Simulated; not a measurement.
Subject: the energy of one form of C over another. The value is E(A) − E(B), in meV per atom.

A: C (Imma), 8 atoms in the cell; this is a structure built by hand that this text hasn't matched to a measured one, k-point mesh 12×12×12 on the run's own vectors.
```
C
1.0
    0.00000     0.00000     3.22294
    4.89026     0.00000     0.00000
   -2.44513     3.91587    -1.61147
C
8
Direct
  0.08831   0.08831   0.67662
  0.91169   0.41169   0.32338
  0.91169   0.91169   0.32338
  0.08831   0.58831   0.67662
  0.30324   0.42683   0.85366
  0.94958   0.07317   0.14634
  0.69676   0.57317   0.14634
  0.05042   0.92683   0.85366
```

B: C (graphite, P6₃/mmc), 4 atoms in the cell, k-point mesh 18×18×6 on the run's own vectors.
```
C
1.0
    2.46499     0.00000     0.00000
   -1.23250     2.13474     0.00000
    0.00000     0.00000     6.74191
C
4
Direct
  0.00000   0.00000   0.25000
  0.00000   0.00000   0.75000
  0.33333   0.66667   0.25000
  0.66667   0.33333   0.75000
```

All numbers come from an electronic-structure code, plane waves with PAW, the program's default PAW set, cutoff 420 eV, 500 eV for r2SCAN. The structures are at rest with PBE+D3(BJ); other levels are single points on them. Neutral cells; Fermi-Dirac smearing of at most 0.05 eV in the solids, energies taken to zero width. The lattices are those relaxed with PBE+D3(BJ), so at other levels the solids can be strained, which adds to the spread. A dispersion term (D3(BJ), or D4 for r2SCAN) was computed beside these levels and is taken off wherever the name lacks it. Static lattices, no vibrational contributions. Cells are local rest points, mostly with their start's symmetry. No phonons were computed, so the higher form may be unstable once its symmetry is let go.

### Question
What value does PBE give?

### Answer
393 meV/atom for A less B, so C (graphite, P6₃/mmc) (B) lies lower.

### Question
List the value at the remaining levels and say how far they part.

### Answer
```
Level      value (meV/atom)  less PBE
---------  ----------------  --------
r2SCAN                  404        11
r2SCAN+D4               394         1
```

The levels shown span 11 meV/atom, from PBE (393) to r2SCAN (404).
